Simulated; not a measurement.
System: ZnS (P3m1, No. 156, 40 atoms in the cell; start mp-557418; a measured phase of this formula has another space group). Method: PBEsol (plane waves, PAW).

Numerical settings: plane-wave cutoff 520 eV, 12×12×1 k mesh (along the axes of the cell as run), Fermi–Dirac smearing 0.01 eV, scalar-relativistic PAW data made under PBE.

Cell (relaxed at this level):

Space group P3m1 (No. 156); a = 3.786 Å, b = 3.786 Å, c = 61.915 Å, α = 90.00°, β = 90.00°, γ = 120.00°

| atom | site | symmetry | x | y | z |
|---|---|---|---|---|---|
| Zn | 1a | 3m. | 0.0000 | 0.0000 | 0.5500 |
| Zn | 1b | 3m. | 0.3333 | 0.6667 | 0.7000 |
| Zn | 1b | 3m. | 0.3333 | 0.6667 | 0.1999 |
| Zn | 1c | 3m. | 0.6667 | 0.3333 | 0.4000 |
| Zn | 1c | 3m. | 0.6667 | 0.3333 | 0.9000 |
| Zn | 1a | 3m. | 0.0000 | 0.0000 | 0.8501 |
| Zn | 1b | 3m. | 0.3333 | 0.6667 | 0.9500 |
| Zn | 1c | 3m. | 0.6667 | 0.3333 | 0.7501 |
| Zn | 1c | 3m. | 0.6667 | 0.3333 | 0.1000 |
| Zn | 1a | 3m. | 0.0000 | 0.0000 | 0.6501 |
| Zn | 1b | 3m. | 0.3333 | 0.6667 | 0.8001 |
| Zn | 1c | 3m. | 0.6667 | 0.3333 | 0.6001 |
| Zn | 1a | 3m. | 0.0000 | 0.0000 | 0.0000 |
| Zn | 1a | 3m. | 0.0000 | 0.0000 | 0.4500 |
| Zn | 1b | 3m. | 0.3333 | 0.6667 | 0.0501 |
| Zn | 1a | 3m. | 0.0000 | 0.0000 | 0.1500 |
| Zn | 1b | 3m. | 0.3333 | 0.6667 | 0.3000 |
| Zn | 1a | 3m. | 0.0000 | 0.0000 | 0.3499 |
| Zn | 1c | 3m. | 0.6667 | 0.3333 | 0.2499 |
| Zn | 1b | 3m. | 0.3333 | 0.6667 | 0.5000 |
| S | 1b | 3m. | 0.3333 | 0.6667 | 0.3374 |
| S | 1a | 3m. | 0.0000 | 0.0000 | 0.5875 |
| S | 1b | 3m. | 0.3333 | 0.6667 | 0.8376 |
| S | 1a | 3m. | 0.0000 | 0.0000 | 0.0375 |
| S | 1b | 3m. | 0.3333 | 0.6667 | 0.7375 |
| S | 1b | 3m. | 0.3333 | 0.6667 | 0.0875 |
| S | 1c | 3m. | 0.6667 | 0.3333 | 0.2875 |
| S | 1c | 3m. | 0.6667 | 0.3333 | 0.4375 |
| S | 1a | 3m. | 0.0000 | 0.0000 | 0.8875 |
| S | 1b | 3m. | 0.3333 | 0.6667 | 0.9874 |
| S | 1c | 3m. | 0.6667 | 0.3333 | 0.6376 |
| S | 1a | 3m. | 0.0000 | 0.0000 | 0.4874 |
| S | 1c | 3m. | 0.6667 | 0.3333 | 0.9375 |
| S | 1b | 3m. | 0.3333 | 0.6667 | 0.2374 |
| S | 1a | 3m. | 0.0000 | 0.0000 | 0.3874 |
| S | 1c | 3m. | 0.6667 | 0.3333 | 0.7876 |
| S | 1a | 3m. | 0.0000 | 0.0000 | 0.1874 |
| S | 1b | 3m. | 0.3333 | 0.6667 | 0.5375 |
| S | 1c | 3m. | 0.6667 | 0.3333 | 0.1375 |
| S | 1a | 3m. | 0.0000 | 0.0000 | 0.6875 |

Task: Predict the band gap.

Result: 
band gap: 2.11 eV (direct)

Computed values are for the static lattice.

Cost on a shared machine: about 22 core-minutes (a rough figure).

A start named mp-… is a Materials Project structure, which need not be a measured phase.

The program is a quantum-chemistry and plane-wave code.
